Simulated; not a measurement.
# A computed series for BN: response to strain

Consider BN in the h-BN type structure (space group P6_3/mmc, No. 194; layered, stacked along the Cartesian z axis).

```xyz
4
Lattice="2.4997 0.0000 0.0000 -1.2499 2.1648 0.0000 0.0000 0.0000 6.5253" Properties=species:S:1:pos:R:3 pbc="T T T"
B      0.0000     1.4432     1.6313
B      1.2499     0.7216     4.8940
N      0.0000     1.4432     4.8940
N      1.2499     0.7216     1.6313
```

Cartesian axes are those of the cell as printed.

Strains are applied to the cell and any free atomic positions relax; under stress the whole cell relaxes.

Level of theory: r2SCAN+rVV10, no SOC, earlier PAW set.

| case | space group | gap character | volume per atom | band gap |
|---|---|---|---|---|
| base | P6_3/mmc (No. 194) | – | 8.83 Å³ | 4.74 eV |
| uniaxial strain ε_xx = −0.88 % | Cmcm (No. 63) | indirect, k = (0.400, 0.267, 0) in the run's primitive reciprocal basis → Y | 8.75 Å³ | 4.72 eV |
| uniaxial strain ε_yy = −0.84 % | Cmcm (No. 63) | indirect, k = (0.267, 1/3, 0) in the run's primitive reciprocal basis → S | 8.75 Å³ | 4.73 eV |
| uniaxial stress, 8 GPa compression along x | Cmcm (No. 63) | indirect, k = (0.400, 0.267, 0) in the run's primitive reciprocal basis → Y | ___ | ___ |
| tensor shear ε_yz = +1.84 % | C2/m (No. 12) | indirect, D → Y₂ | 8.83 Å³ | 4.72 eV |

Problem. Complete the table.

Solution. 
- uniaxial stress, 8 GPa compression along x, volume per atom: 8.77 Å³
- uniaxial stress, 8 GPa compression along x, band gap: 4.71 eV

Band edges are read on a Γ-centred 15 × 15 × 5 k-mesh and along a path through high-symmetry points, so the gap differences of a few hundredths of an eV between rows may partly come from the mesh. Stability under load was not tested beyond the relaxation. k-point labels follow each cell's own Brillouin zone.
